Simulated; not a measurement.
Unnamed-code run on PbTe (I4mm, 2 atoms in the cell): self-consistent single point.

Method: PBE, norm-conserving files (source: dft) (plane waves; the unnamed code).

```yaml
crystal:
  lattice:
    - [0.00000, 3.22031, 3.22031]
    - [3.22031, 0.00000, 3.22031]
    - [3.22031, 3.22031, 0.00000]
  atoms:
    - { symbol: Te, position: [0.50776, 0.50776, 0.49224] }
    - { symbol: Pb, position: [0.00000, 0.00000, 0.00000] }
```

Reference input (self-consistent single point, DFT, PBE, plane waves, default PAW files): basis.ecutwfc = 420 eV; kpoints.mp_grid.grid = 7 7 7; hamiltonian.xc = pbe; hamiltonian.pseudopotentials = {kind: paw} (the program's default PAW files); scf.occupations.method = fermi_dirac; scf.occupations.width = 0.05 eV. This run's input differs from it in these lines:

Unnamed-code input:
```diff
@@ -10,3 +10,3 @@
 basis:
-  ecutwfc: 420.0 eV
+  ecutwfc: 2240.0 eV
 kpoints:
@@ -15,3 +15,3 @@
   xc: pbe
-  pseudopotentials: { kind: paw }
+  pseudopotentials: { kind: nc, source: dft }
 scf:
```

Log, with long lists cut:

```
SCF iter   1: F=—  HF=-5219.362692 eV  |F-HF|=—  |Δ(HF+E_count)|=         —  Δρ=2.55e-2  dr2=1.19e0  ethr=3.10e-3  ⟨swp⟩=16.1  Hψ=7482  notcnv=0
all-band conjugate gradients solve this SCF's bands
preconditioner: auto → none
SCF iter   2: F=—  HF=-5218.995439 eV  |F-HF|=—  |Δ(HF+E_count)|=   3.67e-1  Δρ=9.88e-3  dr2=8.87e-2  ethr=3.10e-3  ⟨swp⟩=6.5  Hψ=2412  notcnv=0
   [... lines left out ...]
SCF iter   7: F=—  HF=-5218.974502 eV  |F-HF|=—  |Δ(HF+E_count)|=   1.28e-4  Δρ=5.09e-4  dr2=7.84e-5  ethr=7.20e-7  ⟨swp⟩=2.3  Hψ=1513  notcnv=0
SCF iter   8: F=—  HF=-5218.974386 eV  |F-HF|=—  |Δ(HF+E_count)|=   1.15e-4  Δρ=1.22e-4  dr2=5.21e-6  ethr=2.61e-7  ⟨swp⟩=2.6  Hψ=1543  notcnv=0
SCF iter   9: F=—  HF=-5218.974384 eV  |F-HF|=—  |Δ(HF+E_count)|=   2.72e-6  Δρ=1.77e-5  dr2=1.16e-7  ethr=1.74e-8  ⟨swp⟩=3.2  Hψ=1654  notcnv=0
SCF iter  10: F=-5218.974384 eV  HF=-5218.974384 eV  |F-HF|=1.40e-10  |Δ(HF+E_count)|=   6.90e-8  Δρ=1.90e-6  dr2=1.50e-9  ethr=3.33e-10  ⟨swp⟩=13.9  Hψ=6291  notcnv=0
SCF 1 converged in 10 iterations: F = -5218.974384 eV  dr2 = 1.50e-9
Free energy (F): -5218.974384 eV
Internal energy: -5218.974381 eV  (E = F + TS)
E sigma→0 (E₀):  -5218.974382 eV
Entropy (-TS):   -0.000003 eV (-0.001 meV/atom)
Fermi energy:    9.498186 eV
--- Forces (eV/Å), atoms counted from 1 ---
  atom   1  Te     0.00000000    -0.00000000    -0.03714115
  atom   2  Pb     0.00000000     0.00000000     0.03712968
--- Stress (GPa, compression-positive) ---
        2.636576       0.000000       0.000000
        0.000000       2.636576       0.000000
        0.000000       0.000000       2.737455
  P = ⅓ Tr σ = 2.6702 GPa (26.702 kbar)
  The stress holds the Pulay correction. Without it, at fixed plane waves, as pw.x and ABINIT print it: P = 2.6694 GPa
```

The run converged in 10 iterations. Against the reference run the pressure hardly changes (2.63 to 2.67 GPa), the largest force moves little (0.036 to 0.037 eV/Å) and the gap on the mesh hardly changes (1.003 to 1.006 eV).

The starting cell has typed, rounded lattice constants, without a prior relaxation at this level. Its lattice was rescaled by up to half a per cent. One atom was moved a little off its site on purpose. Spin-orbit coupling is off. The unnamed code's pressure includes its estimate of the finite-basis (Pulay) stress.

Cost on one core of a shared machine: roughly 70 s.
